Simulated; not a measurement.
How far PBE and PBEsol part for hypothetical I4_132 B, isotropic strain +0.21 %

The reference is B (space group I4_132, No. 214; a = 4.653 Å; a hypothetical phase, not in the database extracts checked).

(Cell as relaxed with PBE.)

Levels (PAW): PBE (420 eV, no spin-orbit coupling); PBEsol (420 eV, no spin-orbit coupling).

Each level relaxes its own structure.

| base | PBE | PBEsol |
|---|---|---|
| volume per atom | 12.59 Å³ | 12.43 Å³ |
| lattice parameter a | 4.653 Å | 4.633 Å |
| band gap | 1.48 eV | 1.41 eV |

Perturbation: the cell is scaled by 1.0021 in all directions, atoms relaxed at fixed cell.

| quantity | PBE | PBEsol |
|---|---|---|
| gap character | indirect, P–H (20 % along) → Γ–P (20 % along) | indirect, P–H (20 % along) → Γ–P (20 % along) |
| energy relative to the base (free energy F) | +0.2 meV/atom | +0.2 meV/atom |
| smallest direct gap | 2.69 eV | 2.63 eV |
| band gap | 1.48 eV | 1.41 eV |

They agree on the gap character; PBE's smallest direct gap lies 0.06 eV above PBEsol's; PBE's band gap lies 0.07 eV above PBEsol's; the two agree on the energy relative to the base. Neither level is exact; PBEsol is the comparison here, not a measurement.

Stability against distortions was not tested.
